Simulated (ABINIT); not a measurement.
```
CELL_PARAMETERS angstrom
     -3.58466     3.58466     4.58394
      3.58466    -3.58466     4.58394
      3.58466     3.58466    -4.58394
ATOMIC_POSITIONS crystal
  Au 0.87585 0.62222 0.74844
  Au 0.36885 0.11424 0.23473
  Au 0.88374 0.12124 0.25520
  Au 0.87788 0.14091 0.75712
  Br 0.43644 0.94405 0.49822
  Br 0.70182 0.70065 0.00561
  Br 0.30196 0.30079 0.99258
  Br 0.05346 0.55591 0.50810
```

Computed with PBEsol, PAW (JTH v2.0 PBE PAW, files made for PBE) (plane waves; ABINIT).

The set-up and first iterations of an ABINIT log for AuBr (P1, 8 atoms in the cell):

```
 Symmetries : space group P1 (#  1); Bravais aP (primitive triclinic)

 -outvars: echo values of preprocessed input variables --------
            acell      1.2915560599E+01  1.2915560599E+01  1.2915560599E+01 Bohr
             ecut      2.59817731E+01 Hartree
           enunit           2
              ixc     -116133
         kptrlatt        3    0    0      0    3    0      0    0    3
          kptrlen      3.87466818E+01
            natom           8
            nband          38
            ngfft          60      60      60
          ngfftdg          90      90      90
             nkpt          14
            nstep          80
             nsym           1
           ntypat           2
        pawecutdg      5.20002954E+01 Hartree
          pawovlp     -1.0000000000E+00
         pawxcdev           0
            rprim     -5.2448561000E-01  5.2448561000E-01  6.7069343950E-01
   [... lines left out ...]
                       4.3643900000E-01  9.4404600000E-01  4.9822400000E-01
                       7.0181900000E-01  7.0064600000E-01  5.6070000000E-03
                       3.0195700000E-01  3.0079500000E-01  9.9257700000E-01
                       5.3460000000E-02  5.5590800000E-01  5.0809600000E-01
            znucl       79.00000   35.00000

== DATASET  1 ==================================================================

 Real(R)+Recip(G) space primitive vectors, cartesian coordinates (Bohr,Bohr^-1):
 R(1)= -6.7740257  6.7740257  8.6623818  G(1)=  0.0000000  0.0738114  0.0577208
 R(2)=  6.7740257 -6.7740257  8.6623818  G(2)=  0.0738114  0.0000000  0.0577208
 R(3)=  6.7740257  6.7740257 -8.6623818  G(3)=  0.0738114  0.0738114  0.0000000
 Unit cell volume ucvol=  1.5899775E+03 bohr^3
 Angles (23,13,12)=  1.16732758E+02  1.16732758E+02  9.57587852E+01 degrees

 Coarse grid specifications (used for wave-functions):

 getcut: wavevector=  0.0000  0.0000  0.0000  ngfft=  60  60  60
         ecut(hartree)=     25.982   => boxcut(ratio)=   2.02511

 Fine grid specifications (used for densities):

 getcut: wavevector=  0.0000  0.0000  0.0000  ngfft=  90  90  90
         ecut(hartree)=     52.000   => boxcut(ratio)=   2.14678

   1.87698377E+04                                ecore*ucvol(ha*bohr**3)

_setup2: Arith. and geom. avg. npw (full set) are   10060.704   10060.701
--- !BeginCycle
solver: {iscf: 17, nstep: 80, nline: 4, wfoptalg: 10, }
tolerances: {toldfe: 1.00E-09, }
...

     iter   Etot(hartree)      deltaE(h)  residm     nres2
 ETOT  1  -190.81973398205    -1.908E+02 4.888E-02 6.074E+01
 ETOT  2  -191.36561743020    -5.459E-01 6.778E-03 5.649E+01
 ETOT  3  -191.18122560801     1.844E-01 1.424E-03 2.089E+01
 ETOT  4  -191.16325319956     1.797E-02 2.309E-03 5.350E+00
 ETOT  5  -191.18016803074    -1.691E-02 8.916E-04 5.582E+00
```

Question: How does the run end?

Answer: The run converged in 60 iterations. Convergence of the loop says nothing yet on basis, mesh or lower states. It ends on: free energy E − TS -5202.40 eV; top of the valence band (on the code's own zero) 0.32 eV; gap on the k-point mesh 1.86 eV; pressure -1.11 GPa; largest force (vector length) 0.820 eV/Å. The log goes on:

```
   [... 51 lines left out ...]
 ETOT 57  -191.18465699410    -3.456E-09 4.350E-08 1.489E-07
 ETOT 58  -191.18465699706    -2.961E-09 3.901E-08 7.003E-07
 ETOT 59  -191.18465699621     8.533E-10 3.290E-08 3.802E-07
 ETOT 60  -191.18465699592     2.919E-10 2.948E-08 3.358E-07
 At SCF step   60, etot is converged :
  for the second time, diff in etot=  2.919E-10 < toldfe=  1.000E-09

 Cartesian components of stress tensor (hartree/bohr^3)
  sigma(1 1)=  1.02382079E-05  sigma(3 2)=  9.83011640E-07
  sigma(2 2)=  5.52623406E-05  sigma(3 1)=  9.98414914E-06
  sigma(3 3)=  4.72931160E-05  sigma(2 1)=  8.46176278E-07

 ----iterations are completed or convergence reached----

 reduced coordinates (array xred) for    8 atoms
       0.875851000000      0.622219000000      0.748442000000
       0.368850000000      0.114236000000      0.234734000000
       0.883740000000      0.121238000000      0.255198000000
       0.877884000000      0.140913000000      0.757121000000
       0.436439000000      0.944046000000      0.498224000000
       0.701819000000      0.700646000000      0.005607000000
       0.301957000000      0.300795000000      0.992577000000
       0.053460000000      0.555908000000      0.508096000000
   [... lines left out ...]
 Fermi (or HOMO) energy (hartree) =   0.01189   Average Vxc (hartree)=  -0.32662
 Fermi (or HOMO) energy (eV) =   0.32364   Average Vxc (eV)=  -8.88785
   [... lines left out ...]
Ewald energy        : -1.50175677276750E+02
psp_core            :  1.18050961555089E+01
local_psp           : -1.39991045942333E+02
total_energy        : -1.91185080250265E+02
total_energy_eV     : -5.20241060699487E+03
...

-Cartesian components of stress tensor (GPa)         [Pressure= -1.1062E+00 GPa]
- sigma(1 1)=  3.01218425E-01  sigma(3 2)=  2.89211961E-02
- sigma(2 2)=  1.62587392E+00  sigma(3 1)=  2.93743760E-01
- sigma(3 3)=  1.39141128E+00  sigma(2 1)=  2.48953614E-02

 Calculation completed.
```

For comparison: a first run was changed to give this one (atoms moved at random), and from it to this one the free energy rises by 9.7 meV/atom, the pressure goes from -0.85 to -1.11 GPa, the largest force goes from 0.048 to 0.820 eV/Å and the gap on the mesh goes from 1.942 to 1.862 eV.

The starting cell comes from a database of computed structures (which also holds hypothetical and non-ambient phases and stackings), without a prior relaxation at this level. For this run, on top of that: atoms moved at random. Spin-orbit coupling is off. The potentials were made for another functional than the one used.

The run was DFT, PBEsol, plane waves, PAW (JTH v2.0 PBE PAW, files made for PBE). Main settings of its input:

pseudos: [Au.GGA_PBE-JTH.xml, Br.GGA_PBE-JTH.xml]
ecut: 707 eV
pawecutdg: 1415 eV
pawxcdev: 0
ixc: -116133
occopt: 1
ngkpt: 3 3 3
nshiftk: 1
shiftk: 0 0 0
potentials: JTH v2.0 PBE PAW
nband: 38
kptopt: 1
